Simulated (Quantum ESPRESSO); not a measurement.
Habitual settings against a tight run: LuSb2 (C222, 3 atoms in the cell)

Self-consistent single point.

```xyz
3
Lattice="1.6519 3.1724 0.0000 -1.6519 3.1724 0.0000 0.0000 0.0000 8.6762" Properties=species:S:1:pos:R:3 pbc="T T T"
Lu     0.0000     0.0000     0.0000
Sb    -0.8260    -1.5862    -6.1725
Sb    -0.8260     1.5862    -2.5037
```

Level of theory: PBEsol, PSlibrary PAW (PBE) pseudopotentials (plane waves; Quantum ESPRESSO).

Base settings: ecutwfc = 50 Ry; ecutrho = 400 Ry; occupations = smearing; smearing = marzari-vanderbilt; degauss = 0.0099958 Ry; input_dft = pbesol; potentials = {Lu: Lu.pbe-spdn-kjpaw_psl.1.0.0.UPF, Sb: Sb.pbe-n-kjpaw_psl.1.0.0.UPF}; K_POINTS = automatic 9 9 3 1 1 1; conv_thr = 1e-10 Ry; mixing_beta = 0.7.

Tight run (finer mesh or higher cutoff; not a proven limit): ecutwfc: 50 Ry → 70 Ry; ecutrho: 400 Ry → 560 Ry; conv_thr: 1e-10 Ry → 7.3e-11 Ry; K_POINTS: automatic 9 9 3 1 1 1 → automatic 13 13 5 1 1 1. It gave Fermi level (on the code's own zero) 7.08 eV; pressure -3.76 GPa; largest force (vector length) 0.233 eV/Å.

Quick runs, as changes from the base:
- A: the base itself
- B: ecutwfc: 50 Ry → 25 Ry; ecutrho: 400 Ry → 200 Ry; smearing: marzari-vanderbilt → methfessel-paxton; degauss: 0.0099958 Ry → 0.0147 Ry; K_POINTS: automatic 9 9 3 1 1 1 → automatic 8 8 8 1 1 1
- C: ecutwfc: 50 Ry → 40 Ry; ecutrho: 400 Ry → 320 Ry; K_POINTS: automatic 9 9 3 1 1 1 → automatic 6 6 6 1 1 1
- D: K_POINTS: automatic 9 9 3 1 1 1 → automatic 4 4 4 1 1 1
- E: ecutwfc: 50 Ry → 30 Ry; ecutrho: 400 Ry → 240 Ry; smearing: marzari-vanderbilt → fermi-dirac; degauss: 0.0099958 Ry → 0.019992 Ry; K_POINTS: automatic 9 9 3 1 1 1 → automatic 6 6 6 1 1 1
- F: ecutwfc: 50 Ry → 35 Ry; ecutrho: 400 Ry → 280 Ry; degauss: 0.0099958 Ry → 0.019992 Ry; K_POINTS: automatic 9 9 3 1 1 1 → automatic 8 8 8 1 1 1

Energies are extrapolated to zero smearing width, which holds to low order in the width alone (under cold and Methfessel-Paxton smearing the free energy itself is taken).

The count of work is k-points × plane waves × bands × iterations; it is no time. Core times come from one kind of shared machine and are given to one figure; runs under 30 s give none.

The starting cell comes from a database of computed structures (which also holds hypothetical and non-ambient phases and stackings), without a prior relaxation at this level. Its lattice was rescaled by a random factor within 2.5 % of one. In the base run, with a pressure of about -4 GPa the cell is away from its equilibrium volume at this level.

```csv
run,energy less tight (meV/atom),pressure less tight (GPa),largest miss in a force vector (eV/Å),count of work / tight,core time / tight (rough)
A,1.2,-0.08,0.009,0.19,0.3
B,210.9,-5.01,0.038,0.092,0.10
C,43.4,0.06,0.024,0.11,0.2
D,136.1,0.13,0.009,0.039,0.1
E,80.2,-1.27,0.012,0.069,0.1
F,7.6,-0.39,0.035,0.18,0.2
```

Among the runs at the tight run's level, the energy misses run from 1.2 to 210.9 meV/atom.
